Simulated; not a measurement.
A computed series for CsPbBr3: pressure series

Base system: CsPbBr$_{3}$ in the cubic perovskite structure (space group Pm-3m, No. 221; a = 6.0028 Å).

Cell and atoms are relaxed at each pressure.

Method: PBE (plane waves to 420 eV, PAW, without spin-orbit coupling).

Computed cases, in order: pressure −2 GPa; pressure −1 GPa; 0 GPa (base); pressure 1.8 GPa; pressure 4.2 GPa; pressure 9 GPa; pressure 18 GPa; pressure 30 GPa; pressure 45 GPa; pressure 60 GPa.

Question: Between which two neighbouring cases does the band gap open or close?

Answer: Between pressure 9 GPa (0.49 eV) and pressure 18 GPa (zero). The whole series: pressure −2 GPa: 2.17 eV; pressure −1 GPa: 1.97 eV; 0 GPa (base): 1.78 eV; pressure 1.8 GPa: 1.47 eV; pressure 4.2 GPa: 1.11 eV; pressure 9 GPa: 0.49 eV; pressure 18 GPa: zero; pressure 30 GPa: zero; pressure 45 GPa: zero; pressure 60 GPa: zero.

The mesh was chosen for an insulator and is coarse for the gapless case. Spin-orbit coupling, missing from the scalar runs, can matter with Pb. Load acts through the strain it causes; cell and atoms are relaxed under it. No phonon test of stability was made. Competing high-pressure phases were not computed. All final runs are without spin polarisation. Many cubic perovskites are stable only at high temperature; tilts and polar distortions were not tested. This is not the structure that CsPbBr3 has at room temperature and ambient pressure. The zero or small gap of CsPbBr3 under pressure 18 GPa, CsPbBr3 under pressure 30 GPa, CsPbBr3 under pressure 45 GPa and CsPbBr3 under pressure 60 GPa can change with the level of theory.

The program is an electronic-structure code.
